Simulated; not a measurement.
# Worked energetics: beta-cristobalite SiO2(111) with single silanols

System: beta-cristobalite SiO2(111) with single silanols in a 10.3 x 10.3 Å surface cell, sampled on 1x1x1. Calculation: PBE-D3(BJ) (plane waves to 420 eV, PAW). The slab states were run without spin polarisation. Energies are electronic; tops by NEB or saddle search, between relaxed ends that need not be the lowest states, on an unconverged cell and mesh. A partial Hessian shows a single imaginary mode at the top, within the atoms moved.

Elementary step: the surface fragment of ZrCl4 exchanges a second ligand with a neighbouring O-H group, starting from the surface left by an earlier step (ZrCl4 exchanges a ligand with a surface O-H group and HCl forms), after HCl has left.

Total energies of the cell in eV (only differences have meaning):

| state | energy (eV) |
|---|---|
| start | -35927.873 |
| top of the barrier | -35926.672 |
| end | -35927.006 |

Problem. Work out the barrier, the reaction energy, the back barrier, the rate at 373 K and the temperature at which it reaches one per second, for an assumed prefactor of 1e13 per second.

Solution. Barrier = -35926.672 - (-35927.873) = 1.20 eV. Reaction energy = -35927.006 - (-35927.873) = +0.87 eV. Back barrier = -35926.672 - (-35927.006) = 0.33 eV.
With an assumed prefactor of 1e13 per second, the rate at 373 K (kT = 0.0321 eV) is 1e13 x exp(-1.20 / 0.0321) = about 10^-3.2 per second, and it reaches one per second at T = 1.20 / (8.617e-5 x ln 1e13) = about 470 K. A hydrogen atom moves in this step, so zero-point energy and tunnelling, left out here, usually make it faster, above all at low temperature.

The cristobalite slab is an idealised model of a hydroxylated silica surface, not a relaxed bulk phase.
